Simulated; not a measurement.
Start from BeS in the zinc blende structure (space group F-43m, No. 216; a = 4.8686 Å).

It is then changed as follows: Se takes the place of S on all its sites, then cell and atoms are relaxed.

Levels (PAW): r2SCAN (500 eV, no spin-orbit coupling); HSE06+SOC (420 eV, spin-orbit coupling included).

The geometry is relaxed with r2SCAN.

| Item | Result |
|---|---|
| r2SCAN lowest conduction level above the VBM at special points | X 3.12 eV; U 4.26 eV; K 4.26 eV; Γ 5.04 eV |
| r2SCAN valence-band top at Γ | 0.00, 0.00, 0.00 eV |

With HSE06+SOC at the same geometry, the lowest conduction level above the VBM at special points goes from X 3.12 eV; U 4.26 eV; K 4.26 eV; Γ 5.04 eV to X 3.34 eV; U 4.50 eV; K 4.50 eV; Γ 5.22 eV; the valence-band top at Γ (three highest Kramers pairs, from the VBM) becomes 0.00, 0.00, -0.47 eV (r2SCAN: 0.00, 0.00, 0.00 eV). The threefold valence maximum splits by Δso ≈ 0.47 eV.

Single points use the geometry relaxed with r2SCAN. The hybrid gap comes from the SCF mesh plus the semilocal run's edge points and a few special points and is an upper bound. The spin-orbit shifts are approximate. The levels and masses belong to the bands next to the band gap. Stability against distortions was not tested.
